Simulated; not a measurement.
SiC (I-4m2), PBE with spin-orbit coupling, rigid bands: Condition of this run: biaxial stress in (001) of -15 GPa (compression positive) (the target of the relaxation). band gap 0.75 eV, N_c = 5.25e18 cm⁻³ and N_v = 1.06e19 cm⁻³ at 300 K, conductivity masses along z (a = (0.00, 2.27, 2.11) Å; b = (2.27, 0.00, 2.11) Å; c = (2.27, 2.27, 0.00) Å) of 0.629 mₑ (electrons) and 0.497 mₑ (holes). Take k_BT = 0.02585 eV.

Task: Find the intrinsic carrier density and the intrinsic Fermi level.

Result: n_i = √(N_c N_v) exp(−E_g/2k_BT) = 7.46e18 × exp(−14.51) = 3.7e12 cm⁻³. The level lies (k_BT/2) ln(N_v/N_c) = 9 meV from mid-gap (positive towards the conduction band). Each 0.1 eV added to the gap lowers n_i by a factor of 6.9.

Task: A film of it is 8 nm thick, with its normal along the direction named. Estimate the confinement energies in an infinite well.

Result: ħ²π²/(2m t²) = 0.376 eV·nm²/(m/mₑ × t²) gives 9.34 meV for electrons and 11.8 meV for holes, so the gap would widen to about 0.77 eV. Finite barriers and nonparabolic bands lower this, and with several valleys or bands the heaviest mass along the normal sets the lowest level, not this average.

Task: What thermal injection velocity √(2k_BT/πm) limits a ballistic channel along the direction named?

Result: 6.78e6 cm/s for electrons and 7.63e6 cm/s for holes, a ratio of √(m_h/m_e) = 0.889, for dilute carriers.

Rigid, parabolic bands with the computed gap; masses take one relaxation time for all states. Geometry: cell and atoms relaxed with PBEsol.
